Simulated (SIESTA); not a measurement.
# SIESTA run on CaGaN (P4/nmm, 6 atoms in the cell): self-consistent single point

Computed with LDA PW92, numerical atomic orbitals TZP, PseudoDojo LDA standard norm-conserving potentials (rewritten from UPF to PSML) (SIESTA 5.4.2).

The input file:

```
# files in the folder: Ca.psml Ga.psml N.psml (PseudoDojo LDA standard)
SystemName  CaGaN
SystemLabel siesta

NumberOfAtoms                6
NumberOfSpecies              3
%block ChemicalSpeciesLabel
  1 20 Ca
  2 31 Ga
  3 7 N
%endblock ChemicalSpeciesLabel
LatticeConstant              3.570060 Ang
%block LatticeVectors
     1.000000000    0.000000000    0.000000000
     0.000000000    1.000000000    0.000000000
     0.000000000    0.000000000    2.104987031
%endblock LatticeVectors
AtomicCoordinatesFormat      Ang
%block AtomicCoordinatesAndAtomicSpecies
     1.785030000    0.000000000    4.878767705  1
     0.000000000    1.785030000    2.636162295  1
     0.000000000    1.785030000    6.903891042  2
     1.785030000    0.000000000    0.611038958  2
     0.000000000    1.785030000    5.056345501  3
     1.785030000    0.000000000    2.458584499  3
%endblock AtomicCoordinatesAndAtomicSpecies

XC.functional                LDA
XC.authors                   PW92
PAO.BasisSize                TZP
PAO.EnergyShift              0.01 Ry
MeshCutoff                   300 Ry
%block kgrid.MonkhorstPack
    8   0   0  0.0
    0   8   0  0.0
    0   0   4  0.0
%endblock kgrid.MonkhorstPack
OccupationFunction           MP
OccupationMPOrder            0
ElectronicTemperature        0.136 eV

MaxSCFIterations             150
SCF.Mixer.Method             Broyden
SCF.Mixer.Weight             0.2
SCF.Mixer.History            6
SCF.DM.Tolerance             1.0E-04
Diag.ParallelOverK           true
WriteForces                  true
Charge.Mulliken              end
```

The program printed (abridged):

```
reinit: Reading from file input.fdf

reinit: System Name: CaGaN
reinit: System Label: siesta

coor:   Atomic-coordinates input format  =     Cartesian coordinates
coor:                                          (in Angstroms)

siesta: Atomic coordinates (Bohr) and species
siesta:      3.37322   0.00000   9.21953  1        1
siesta:      0.00000   3.37322   4.98162  1        2
siesta:      0.00000   3.37322  13.04646  2        3
siesta:      3.37322   0.00000   1.15470  2        4
siesta:      0.00000   3.37322   9.55511  3        5
siesta:      3.37322   0.00000   4.64605  3        6

siesta: System type = bulk

initatomlists: Number of atoms, orbitals, and projectors:      6    98    88

siesta: ******************** Simulation parameters ****************************
redata: Spin configuration                          = none
redata: Time-Reversal Symmetry                      = T
redata: Number of Atomic Species                    =        3
redata: Mesh Cutoff                                 =   300.0000 Ry
redata: Net charge of the system                    =     0.0000 |e|
redata: Min. number of SCF Iter                     =        0
redata: Max. number of SCF Iter                     =      150
redata: SCF convergence failure will abort job
redata: SCF mix quantity                            = Hamiltonian
redata: Mix DM or H after convergence               =   F
redata: Recompute H after scf cycle                 =   F
redata: Mix DM in first SCF step                    =   T
redata: No kicks to SCF
redata: DM Mixing Weight for Kicks                  =     0.5000
redata: Require Harris convergence for SCF          =   F
redata: Harris energy tolerance for SCF             =     0.000100 eV
redata: Require DM convergence for SCF              =   T
redata: DM tolerance for SCF                        =     0.000100
redata: Require EDM convergence for SCF             =   F
   [... lines left out ...]
diag: Used triangular part                          = Lower
diag: Absolute tolerance                            =  0.100E-15
diag: Orthogonalization factor                      =  0.100E-05
diag: Memory factor                                 =  1.0000

superc: Internal auxiliary supercell:     5 x     5 x     3  =      75
superc: Number of atoms, orbitals, and projectors:    450   7350   6600

                        Single-point calculation

superc: Internal auxiliary supercell:     5 x     5 x     3  =      75
superc: Number of atoms, orbitals, and projectors:    450   7350   6600

outcell: Unit cell vectors (Ang):
        3.570060    0.000000    0.000000
        0.000000    3.570060    0.000000
        0.000000    0.000000    7.514930

outcell: Cell vector modules (Ang)   :    3.570060    3.570060    7.514930
outcell: Cell angles (23,13,12) (deg):     90.0000     90.0000     90.0000
outcell: Cell volume (Ang**3)        :     95.7803
new_DM -- step:     1
Initializing Density Matrix...

Attempting to read DM from file... Failed...
DM filled with atomic data:

InitMesh: MESH = 40 x 40 x 80 = 128000
InitMesh: Mesh cutoff (required, used) =   300.000   313.207 Ry

stepf: Methfessel-Paxton step function
       Using Hermite-Gauss polynomials of order  0
        iscf     Eharris(eV)        E_KS(eV)     FreeEng(eV)     dDmax    Ef(eV) dHmax(eV)
   scf:    1    -6766.450137    -6810.142522    -6810.150202  2.360618 -5.099318 14.608384
   scf:    2    -6828.434570    -6823.025143    -6823.030574  0.511651 -5.680438  2.323863
   scf:    3    -6823.566162    -6823.451611    -6823.458021  0.155185 -5.578500  1.768631
   scf:    4    -6823.015712    -6823.402776    -6823.408362  0.096368 -5.401420  1.678945
   scf:    5    -6822.946297    -6823.190431    -6823.195647  0.018476 -5.359619  2.203873
   scf:    6    -6823.781338    -6823.571253    -6823.577378  0.043591 -5.448452  0.622539
   scf:    7    -6823.616465    -6823.606016    -6823.612401  0.017072 -5.471927  0.051298
   scf:    8    -6823.606228    -6823.606127    -6823.612517  0.002203 -5.470699  0.041953
   scf:    9    -6823.606287    -6823.606297    -6823.612707  0.002568 -5.470371  0.004856
   scf:   10    -6823.606297    -6823.606297    -6823.612707  0.000249 -5.470079  0.004455
   scf:   11    -6823.606302    -6823.606300    -6823.612709  0.000132 -5.469870  0.001366
   scf:   12    -6823.606301    -6823.606301    -6823.612710  0.000055 -5.469777  0.000301
SCF Convergence by DM+H criterion
max |DM_out - DM_in|         :     0.0000553752
max |H_out - H_in|      (eV) :     0.0003006349
SCF cycle converged after 12 iterations

Using DM_out to compute the final energy and forces

siesta: E_KS(eV) =            -6823.6063

siesta: E_KS - E_eggbox =     -6823.6063

siesta: Atomic forces (eV/Ang):
     1   -0.000000   -0.000000    0.576286
     2    0.000000    0.000000   -0.576286
     3    0.000000    0.000000   -0.241406
     4   -0.000000    0.000000    0.241406
     5   -0.000000   -0.000000    0.236556
     6   -0.000000   -0.000000   -0.236556
   Tot    0.000000    0.000000   -0.000000
   Max    0.576286
   Res    0.222696    sqrt( Sum f_i^2 / 3N )
   Max    0.576286    constrained

Stress tensor Voigt[x,y,z,yz,xz,xy] (kbar):        8.64        8.64      -11.34       -0.00        0.00       -0.00
(Free)E + p*V (eV/cell)    -6823.7311
Target enthalpy (eV/cell)    -6823.6127

siesta: Program's energy decomposition (eV):
siesta: Ebs     =     -1130.558527
siesta: Eions   =      8712.728223
siesta: Ena     =       977.371273
siesta: Ekin    =      4492.207028
siesta: Enl     =     -1941.261281
siesta: Eso     =         0.000000
siesta: Edftu   =         0.000000
siesta: DEna    =        38.313314
siesta: DUscf   =         2.659628
siesta: DUext   =         0.000000
siesta: Ex      =     -1538.449214
siesta: Ec      =      -141.718826
siesta: Exc     =     -1680.168041
siesta: Eharris =     -6823.606301
siesta: Etot    =     -6823.606301
siesta: FreeEng =     -6823.612710

siesta: Atomic forces (eV/Ang):
siesta:      1   -0.000000   -0.000000    0.576286
siesta:      2    0.000000    0.000000   -0.576286
siesta:      3    0.000000    0.000000   -0.241406
siesta:      4   -0.000000    0.000000    0.241406
siesta:      5   -0.000000   -0.000000    0.236556
siesta:      6   -0.000000   -0.000000   -0.236556
siesta: ----------------------------------------
siesta:    Tot    0.000000    0.000000   -0.000000

siesta: Stress tensor (static) (eV/Ang**3):
siesta:     0.005393   -0.000000    0.000000
siesta:    -0.000000    0.005393   -0.000000
siesta:     0.000000   -0.000000   -0.007079

   [... lines left out ...]
siesta: Cell volume =         95.780251 Ang**3
siesta:          -1.97964914         -4.14178390  kBar
   [... lines left out ...]
               3dx2-y2 4dxy    4dyz    4dz2    4dxz    4dx2-y2
   3 13.492   1.077   0.028   0.183   0.151   0.114   0.151  -0.360  -0.594
             -0.360   0.776   1.140   0.776   2.005   2.005   1.983   2.005

              2.005   0.052   0.050   0.156   0.050   0.099
   4 13.492   1.077   0.028   0.183   0.151   0.114   0.151  -0.360  -0.594
             -0.360   0.776   1.140   0.776   2.005   2.005   1.983   2.005

              2.005   0.052   0.050   0.156   0.050   0.099

Species: N
Atom  Qatom  Qorb
               2s      2s      2s      2py     2pz     2px     2py     2pz
               2px     2py     2pz     2px     3Pdxy   3Pdyz   3Pdz2   3Pdxz
               3Pdx2-y2
   5  5.770   1.215  -0.115   0.417   1.784   1.143   1.784  -0.246  -0.280
             -0.246  -0.066   0.409  -0.066   0.009   0.007   0.014   0.007

              0.002
   6  5.770   1.215  -0.115   0.417   1.784   1.143   1.784  -0.246  -0.280
             -0.246  -0.066   0.409  -0.066   0.009   0.007   0.014   0.007

              0.002

mulliken: Qtot =       56.000

Mulliken Atomic Populations:
Atom #   charge [q] valence [e]  Species
     1     1.262015    8.737985  Ca
     2     1.262015    8.737985  Ca
     3    -0.492130   13.492130  Ga
     4    -0.492130   13.492130  Ga
     5    -0.769886    5.769886  N
     6    -0.769886    5.769886  N
 Total     0.000000
```

The run converged in 12 iterations.

The starting cell comes from a database of computed structures (which also holds hypothetical and non-ambient phases and stackings), without a prior relaxation at this level. Values carry the incompleteness of an atom-centred basis. The run gives no clean gap (levels at the Fermi energy touch, overlap or are partly filled at this smearing), which alone does not show that the compound is a metal.

Cost on one core of a shared machine: roughly 60 s.
